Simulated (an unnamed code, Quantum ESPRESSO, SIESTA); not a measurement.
BaCd₂P₂ (P-3m1, 5 atoms in the cell) computed with different codes at matched settings

Relaxation of cell and atoms.

```
CELL_PARAMETERS angstrom
      4.39505     0.00000     0.00000
     -2.19752     3.80622     0.00000
      0.00000     0.00000     7.54251
ATOMIC_POSITIONS crystal
  Ba 0.00000 0.00000 0.00000
  Cd 0.66667 0.33333 0.36969
  Cd 0.33333 0.66667 0.63031
  P  0.66667 0.33333 0.73157
  P  0.33333 0.66667 0.26843
```

Shared settings, as the unnamed code writes them: kpoints.mp_grid.grid = 5 5 3; scf.occupations.method = fermi_dirac; scf.occupations.width = 0.01 eV. Potentials and cutoffs stand in the table.

```json
[
 {"code": "unnamed code", "model": "LDA (PW92), PAW files made with PBE", "final volume (Å³/atom)": "23.90", "gap on the mesh (eV)": "0.749", "cutoff": "default"},
 {"code": "Quantum ESPRESSO", "model": "LDA (PZ), GBRV 1.5 ultrasoft (LDA) pseudopotentials", "final volume (Å³/atom)": "24.00", "gap on the mesh (eV)": "0.708", "cutoff": "40 Ry"},
 {"code": "SIESTA", "model": "LDA PW92, numerical atomic orbitals DZP, PseudoDojo LDA standard norm-conserving potentials (rewritten from UPF to PSML)", "final volume (Å³/atom)": "24.05", "gap on the mesh (eV)": "0.760", "cutoff": "grid 300 Ry"}
]
```

Gaps are read on the mesh.

The spread over the programs that give each value: final volume within 0.15 Å³/atom; gap on the mesh within 0.052 eV.

SIESTA uses small atom-centred bases, whose incompleteness enters pressures, forces and empty levels differently from a plane-wave cutoff. The same LDA comes in different parametrisations, which differ slightly. The programs treat the finite-basis stress differently while the cell relaxes: the unnamed code adds an estimate of it.

The starting cell comes from a database of computed structures (which also holds hypothetical and non-ambient phases and stackings), without a prior relaxation at this level. Its lattice was rescaled by a random factor within 2.5 % of one.

Keys are those of the unnamed code.
